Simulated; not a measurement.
For cubic perovskite LaAlO₃ (cubic high-temperature phase), PBEsol (PAW) gives:

| Property | Value |
|---|---|
| equilibrium lattice constant a | 3.772 Å |
| bulk modulus | 208 GPa |
| band gap at the measured cell | 3.39 eV |
| elastic constant C11 | 360 GPa |
| elastic constant C44 | 159 GPa |
| Voigt–Reuss–Hill shear modulus | 140 GPa |

**Question.** What does HSE06 (PAW) give for the same quantities?

**Answer.** 
- lattice constant a: 3.776 Å (increases by 0.1 %)
- bulk modulus: 213 GPa (rises by 2.4 %)
- band gap at the measured cell: 4.82 eV (increases by 1.43 eV)
- elastic constant C11: 366 GPa (increases by 1.7 %)
- elastic constant C44: 169 GPa (increases by 6.3 %)
- Voigt–Reuss–Hill shear modulus: 145 GPa (rises by 3.6 %)

For comparison: bulk modulus 215 ± 4 GPa (measured, room temperature, no zero-point or thermal correction, cubic phase above 14 GPa, extrapolated to zero pressure; as tabulated in Guennou et al. (2011), arXiv:1105.1276).

Changes are worked out from the printed values.

Unless a cell is named, each level is at its own relaxed cell (PBEsol 10.73, HSE06 10.77 Å³/atom).

Spin–orbit coupling is included only where a level's name says +SOC; with heavier elements it mostly lowers gaps and can invert bands. Density-functional gaps are differences of (generalised) Kohn–Sham levels.

Caveats: the relaxation could not lower the start's symmetry, so the cell can be a saddle point above a distorted one (PBEsol, HSE06). The program's density-functional and Hartree–Fock values are scalar-relativistic unless marked +SOC, with PAW data made under PBE.
